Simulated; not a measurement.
A computed series for BP: pressure series

Take BP in the zinc blende structure (space group F-43m, No. 216; a = 4.548 Å) as the base.

Cell and atoms are relaxed at each pressure.

Method: Kohn–Sham DFT with the PBE functional, run with PAW and 420 eV plane waves, spin-orbit coupling left out.

Notes on the quantities. electron mass: principal values; hole mass: degenerate bands, along [100].

```json
[
 {"case": "base", "smallest direct gap": "3.39 eV", "electron mass": "0.23, 0.23, 1.3 mₑ (off the special points)", "hole mass": "0.26, 0.26, 0.33 mₑ (at Γ)", "width of the top valence band": "5.43 eV"},
 {"case": "pressure −2 GPa", "smallest direct gap": "3.38 eV", "electron mass": "0.23, 0.23, 1.3 mₑ (off the special points)", "hole mass": "0.26, 0.26, 0.33 mₑ (at Γ)", "width of the top valence band": "5.36 eV"},
 {"case": "pressure −1 GPa", "smallest direct gap": "3.39 eV", "electron mass": "0.23, 0.23, 1.3 mₑ (off the special points)", "hole mass": "0.26, 0.26, 0.33 mₑ (at Γ)", "width of the top valence band": "5.39 eV"},
 {"case": "pressure 1.8 GPa", "smallest direct gap": "?", "electron mass": "0.23, 0.23, 1.3 mₑ (off the special points)", "hole mass": "?", "width of the top valence band": "?"},
 {"case": "pressure 4.2 GPa", "smallest direct gap": "3.43 eV", "electron mass": "0.23, 0.23, 1.3 mₑ (off the special points)", "hole mass": "0.25, 0.25, 0.35 mₑ (at Γ)", "width of the top valence band": "5.57 eV"},
 {"case": "pressure 9 GPa", "smallest direct gap": "3.47 eV", "electron mass": "0.23, 0.23, 1.4 mₑ (off the special points)", "hole mass": "0.25, 0.25, 0.36 mₑ (at Γ)", "width of the top valence band": "5.72 eV"},
 {"case": "pressure 18 GPa", "smallest direct gap": "3.55 eV", "electron mass": "0.22, 0.22, 1.5 mₑ (off the special points)", "hole mass": "0.25, 0.25, 0.38 mₑ (at Γ)", "width of the top valence band": "5.98 eV"},
 {"case": "pressure 30 GPa", "smallest direct gap": "3.65 eV", "electron mass": "0.23, 0.23, 2.4 mₑ (off the special points)", "hole mass": "0.24, 0.24, 0.41 mₑ (at Γ)", "width of the top valence band": "6.28 eV"},
 {"case": "pressure 45 GPa", "smallest direct gap": "3.77 eV", "electron mass": "–", "hole mass": "0.24, 0.24, 0.44 mₑ (at Γ)", "width of the top valence band": "6.61 eV"},
 {"case": "pressure 60 GPa", "smallest direct gap": "3.89 eV", "electron mass": "–", "hole mass": "0.24, 0.24, 0.47 mₑ (at Γ)", "width of the top valence band": "6.89 eV"}
]
```

Question: Some entries are withheld; estimate them.

Answer: 
- pressure 1.8 GPa, smallest direct gap: 3.41 eV
- pressure 1.8 GPa, hole mass: 0.26, 0.26, 0.34 mₑ (at Γ)
- pressure 1.8 GPa, width of the top valence band: 5.49 eV

Load acts through the strain it causes; cell and atoms are relaxed under it. Masses are band curvatures over ±0.01 Å⁻¹ around the band edge as found on a sampled k-path. The conduction band's curvature along Γ–X changes quickly near X, so the largest electron mass depends on where the sampled point falls: its jump to 2.4 mₑ at 30 GPa shouldn't be read as a pressure effect, and no electron mass is given at 45 and 60 GPa. No phonon test of stability was made. Competing high-pressure phases were not computed.
